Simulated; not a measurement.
Step 2 of the relaxation of Al on the C site in 2H silicon carbide, charge 0: positions (Å) and forces (eV/Å). Calculation: PBE, PAW (plane waves to 420 eV). 2×2×2 shifted k-points, spin-polarised from a moment of 1 μB. The relaxation began from the geometry relaxed at the charge before, with small random moves. Other starts of this defect can end lower.

```
96
Lattice="9.2765 0.0000 0.0000 0.0000 10.7116 0.0000 0.0000 0.0000 10.1479" Properties=species:S:1:pos:R:3:forces:R:3 pbc="T T T"
Si    -0.0308     1.7858    -0.3193    0.3495   -0.0013    0.0391
Si    -0.0078     3.8644     2.6824    0.2001   -0.0776   -0.3521
Si     1.7812     0.7264     2.6850    0.5485   -0.0083   -0.0290
Si     1.5314     4.4683    -0.0058    0.1298    0.0799    0.0487
Al     0.0248     1.7933     1.8850   -0.0227    0.3778   -0.2276
C     -0.0005     3.6381     4.5253   -0.1387   -0.0374    0.4835
C      1.6171     0.8479     4.5461   -0.5995    0.2594   -0.1161
C      1.5844     4.5407     1.9129   -0.0315   -0.3119   -0.1779
Si    -0.0117     1.7968     5.0597    0.3952   -0.1044   -0.2078
Si    -0.0045     3.6072     7.5599   -0.0006    0.0768   -0.0548
Si     1.5661     0.8790     7.5536    0.0268   -0.1443    0.2237
Si     1.5632     4.4883     5.1025    0.0457    0.0484    0.0554
C     -0.0094     1.7887     6.9650    0.0448    0.0056    0.0281
C     -0.0040     3.6327     9.4305   -0.0841   -0.0917   -0.0031
C      1.5847     0.8539     9.4422   -0.0685    0.4353   -0.2793
C      1.5652     4.4813     6.9882    0.0414   -0.0334   -0.0545
Si     0.0011     7.1421     0.0066   -0.0308    0.0765   -0.0309
Si     0.0041     8.9232     2.5329   -0.1218   -0.0327    0.2120
Si     1.5721     6.2826     2.5371    0.0082    0.2363    0.1235
Si     1.5400     9.8308    -0.0085    0.3286   -0.2949   -0.0291
C      0.0019     7.1413     1.9107    0.0086    0.0798    0.0287
C      0.0042     8.9307     4.4522   -0.0689    0.0600   -0.2486
C      1.5546     6.2612     4.4478   -0.0856    0.0226   -0.0389
C      1.5857     9.7419     1.8976    0.0094    0.0781    0.1182
Si    -0.0011     7.1475     5.0795    0.0339   -0.0904    0.0117
Si    -0.0077     8.9208     7.6255    0.0966   -0.0793   -0.0127
Si     1.5485     6.2583     7.6201   -0.0071    0.0064   -0.0192
Si     1.5601     9.7839     5.1088   -0.0166   -0.1461    0.0417
C     -0.0052     7.1378     6.9876    0.0509    0.0532   -0.0111
C     -0.0017     8.9341     9.5299   -0.1127   -0.1621    0.0160
C      1.5474     6.2617     9.5179    0.0277   -0.0827    0.1141
C      1.5450     9.7839     6.9895    0.0000    0.1087   -0.0092
Si     3.0917     1.7749    -0.0039   -0.2506    0.0491   -0.1931
Si     3.0837     3.5627     2.5374    0.0813    0.3351    0.1875
Si     4.6367     0.9023     2.5370    0.0073   -0.4131    0.2955
Si     4.6296     4.4625     0.0111    0.0982    0.0107   -0.0461
C      3.1580     1.7971     1.8951   -0.7856   -0.2547    0.1410
C      3.0855     3.5658     4.4534   -0.0121   -0.0520   -0.1806
C      4.6375     0.8910     4.4458    0.0444    0.0352   -0.0771
C      4.6404     4.4532     1.9106   -0.1553   -0.1033    0.0843
Si     3.1173     1.7869     5.1087    0.1357    0.1918    0.0311
Si     3.0954     3.5779     7.6256   -0.0472   -0.0303   -0.0040
Si     4.6375     0.8942     7.6270   -0.1020   -0.0321   -0.0951
Si     4.6347     4.4600     5.0743    0.0086   -0.0091    0.1012
C      3.1071     1.7997     6.9875    0.0504    0.0065    0.0581
C      3.0888     3.5669     9.5278   -0.0925    0.0350    0.1069
C      4.6342     0.8954     9.5223    0.0071   -0.1897   -0.0269
C      4.6342     4.4644     6.9880    0.0277    0.0104   -0.0741
Si     3.0981     7.1436     0.0059   -0.0113   -0.0580   -0.0594
Si     3.1238     8.8894     2.5415    0.0074    0.0026   -0.0536
Si     4.6403     6.2284     2.5415   -0.0008   -0.0649    0.0138
Si     4.6359     9.8178     0.0025   -0.0390    0.0267   -0.0198
C      3.1240     7.1357     1.9061    0.0008    0.0065    0.0059
C      3.1010     8.9142     4.4444    0.0366   -0.0177    0.0328
C      4.6410     6.2425     4.4501   -0.0915   -0.0399   -0.0518
C      4.6389     9.8282     1.9099   -0.0333    0.0243   -0.0137
Si     3.0976     7.1356     5.0844    0.0647    0.0574   -0.0328
Si     3.1002     8.9183     7.6220   -0.0784    0.0111   -0.0081
Si     4.6363     6.2457     7.6145   -0.0051    0.0002    0.0585
Si     4.6363     9.8197     5.0773    0.0075   -0.0282    0.0628
C      3.0968     7.1420     6.9844   -0.0130   -0.0310    0.0223
C      3.0996     8.9175     9.5177   -0.1525    0.1801    0.1138
C      4.6369     6.2457     9.5201   -0.0842   -0.0751   -0.0160
C      4.6348     9.8204     6.9851    0.0305    0.0995   -0.0527
Si     6.1807     1.7728    -0.0202    0.1076    0.3020    0.1756
Si     6.1759     3.5559     2.5330    0.3582    0.6343    0.1901
Si     7.4944     0.7629     2.6611   -0.1515   -0.6865   -0.0385
Si     7.7354     4.4824    -0.0051    0.0082   -0.1912    0.0456
C      6.1329     1.7952     1.9144    0.3785   -0.1845   -0.5535
C      6.1841     3.5716     4.4456    0.0115   -0.0565   -0.0717
C      7.6870     0.8681     4.5193   -0.0402   -0.0176    0.0696
C      7.7058     4.5360     1.9052   -0.4739   -0.0838    0.0193
Si     6.1563     1.7954     5.1018    0.0269    0.0602    0.0172
Si     6.1755     3.5768     7.6243    0.0183    0.0852    0.0139
Si     7.6974     0.8795     7.5614   -0.0340   -0.1232   -0.3350
Si     7.7031     4.4990     5.1014    0.0830   -0.1066   -0.0227
C      6.1599     1.8010     6.9855    0.0242   -0.0070   -0.0775
C      6.1821     3.5819     9.5281    0.0039   -0.2065    0.1023
C      7.6722     0.8713     9.4100   -0.1033   -0.4490    0.4478
C      7.7036     4.4836     6.9831   -0.0464   -0.0310    0.0254
Si     6.1708     7.1408     0.0027    0.0930   -0.0267   -0.0063
Si     6.1595     8.8996     2.5342   -0.3526   -0.2587    0.1623
Si     7.7050     6.2917     2.5380    0.0148   -0.0303   -0.0020
Si     7.7129     9.8002    -0.0028    0.0618    0.5031   -0.2894
C      6.1544     7.1378     1.9040   -0.0319    0.0789    0.0194
C      6.1756     8.9206     4.4430   -0.0362    0.0195   -0.0363
C      7.7219     6.2680     4.4455   -0.0003    0.0367   -0.0250
C      7.6760     9.7327     1.8946    0.4695    0.6250    0.2205
Si     6.1730     7.1441     5.0796    0.0735   -0.0235    0.0903
Si     6.1749     8.9217     7.6131   -0.0080   -0.0208    0.1017
Si     7.7228     6.2606     7.6201   -0.0016   -0.0765    0.0331
Si     7.7191     9.7888     5.0965    0.0951   -0.0170    0.0445
C      6.1773     7.1424     6.9878   -0.0384    0.0154   -0.0982
C      6.1748     8.9215     9.5183   -0.0766   -0.0684   -0.0810
C      7.7260     6.2585     9.5231   -0.0204    0.1741   -0.0391
C      7.7257     9.7892     6.9822   -0.0228    0.1418   -0.0553
```

The cell's energy here lies 0.17 eV above the relaxed end, reached after 7 steps.
